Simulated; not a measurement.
Start from SnF₄ (space group I4/mmm, No. 139; a = 4.105 Å, c = 8.177 Å; layered, stacked along the Cartesian z axis). Axes: x, y, z lie along a, b, c of the conventional cell.

Modification: the symmetric strain tensor [0.0102 0.0074 0.0049; 0.0074 0.0100 0.0082; 0.0049 0.0082 -0.0107]; the atoms relax in the strained cell.

Levels (PAW): PBEsol (420 eV, no SOC); r2SCAN (500 eV, without spin-orbit coupling); HSE06 (420 eV, scalar-relativistic without spin-orbit coupling).

One geometry, relaxed with PBEsol, under each level:

```json
[
 {"level": "PBEsol", "band gap": "3.26 eV", "lowest conduction level above the VBM at special points": "Γ 3.26 eV; Z 4.31 eV; X 5.69 eV; Y 5.70 eV", "pressure": "-1.63 GPa"},
 {"level": "r2SCAN", "band gap": "___", "lowest conduction level above the VBM at special points": "___", "pressure": "___"},
 {"level": "HSE06", "band gap": "5.53 eV", "lowest conduction level above the VBM at special points": "Γ 5.53 eV; Z 6.67 eV; X 8.18 eV", "pressure": "–"}
]
```

**Question.** Give the withheld r2SCAN results.

**Answer.** 
- r2SCAN, band gap: 4.09 eV
- r2SCAN, lowest conduction level above the VBM at special points: Γ 4.09 eV; Z 5.19 eV; X 6.60 eV; Y 6.60 eV
- r2SCAN, pressure: -3.62 GPa

Single points use the geometry relaxed with PBEsol. Their cutoffs differ, which shifts pressures a little. The hybrid gap comes from the SCF mesh plus the semilocal run's edge points and a few special points and is an upper bound. Whether these cells are dynamically stable was not tested. No dispersion term is included in the PBEsol runs. Labels are those of the standard path for the cell's own space group.
